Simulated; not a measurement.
Consider TiS$_{2}$ in the CdI2 type structure (space group P-3m1, No. 164; a = 3.410 Å, c = 5.741 Å; layered, stacked along the Cartesian z axis).

Structures relaxed with r2SCAN+rVV10, no SOC.

Base:

Simulated powder pattern, Cu Kα1, λ = 1.54056 Å (kinematic, ideal powder, no thermal factors, no anomalous dispersion; the 14 strongest lines at most, above 2 %, up to 2θ = 90°):

```tsv
2θ (°)	I/Imax (%)	hkl
15.42	59	(001)
30.24	2.5	(100)
34.11	100	(011)
43.95	55	(012)
53.72	28	(110)
56.24	9.4	(111)
57.33	21	(103)
64.92	5.0	(004)
65.18	13	(201)
71.84	11	(202)
74.47	2.5	(113)
82.44	7.0	(023)
89.10	13	(114)
89.34	11	(121)
```

One thing is altered: Se replaces 62.5 % of the S, ordered in a cell of 12 atoms (starting symmetry P3m1) and fully relaxed.

Starting cell:

```xyz
12
Lattice="-1.7542 -3.0384 0.0000 -1.7542 3.0384 0.0000 0.0000 0.0000 -23.6262" Properties=species:S:1:pos:R:3 pbc="T T T"
Ti     0.0000     0.0000     0.0000
Ti     0.0000     0.0000   -17.7197
Ti     0.0000     0.0000   -11.8131
Ti     0.0000     0.0000    -5.9066
Se    -1.7542    -1.0128   -22.1796
Se    -1.7542    -1.0128   -16.2731
S     -1.7542    -1.0128   -10.3665
S     -1.7542    -1.0128    -4.4600
Se    -1.7542     1.0128   -19.1663
S     -1.7542     1.0128   -13.2597
Se    -1.7542     1.0128    -7.3531
Se    -1.7542     1.0128    -1.4466
```

Predict the new powder pattern, leaving out the (001) and (002) superlattice lines at very low angles.


Simulated powder pattern, Cu Kα1, λ = 1.54056 Å (kinematic, ideal powder, no thermal factors, no anomalous dispersion; the 14 strongest lines at most, above 2 %, up to 2θ = 90°):

```tsv
2θ (°)	d (Å)	I/Imax (%)	hkl
11.11	7.960	5.5	(003)
14.83	5.970	20	(004)
29.91	2.985	8.9	(008)
31.65	2.825	4.9	(103)
33.21	2.696	100	(014)
42.54	2.123	41	(108)
52.41	1.744	27	(110)
55.23	1.662	19	(1 0 12)
61.52	1.506	6.8	(118)
63.46	1.465	14	(204)
69.71	1.348	8.7	(028)
79.61	1.203	6.5	(0 2 12)
85.57	1.134	11	(1 1 16)
86.75	1.122	12	(124)
```

The indices refer to each structure's own conventional cell; one index is shown for lines that coincide. The space group is now P3m1 (No. 156).

These are small ordered cells, not random alloys; other orderings at the same x differ. No phonon test of stability was made. The final runs are not spin-polarised.
